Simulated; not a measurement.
Start from NaCl in the rock salt structure (space group Fm-3m, No. 225).

```
NaCl
1.0
    0.00000     2.84777     2.84777
    2.84777     0.00000     2.84777
    2.84777     2.84777     0.00000
Na Cl
1 1
Direct
  0.00000   0.00000   0.00000
  0.50000   0.50000   0.50000
```

Cartesian axes are those of the cell as printed.

Calculations: PBE, PAW, 420 eV (no spin-orbit coupling).

Before the change:

```
Quantity    Value
--------  -------
Band gap  5.00 eV
```

The change: a pure shear with ε_xy = ε_yx = 0.0200, atoms relaxed at fixed cell.

**Question.** What happens to the energy relative to the base?

**Answer.** The energy goes up by 1.4 meV/atom.

**Question.** Predict the new band gap.

**Answer.** The band gap drops by 0.08 eV to 4.92 eV.

The cells carry an imposed strain or load. Whether these cells are dynamically stable was not tested.
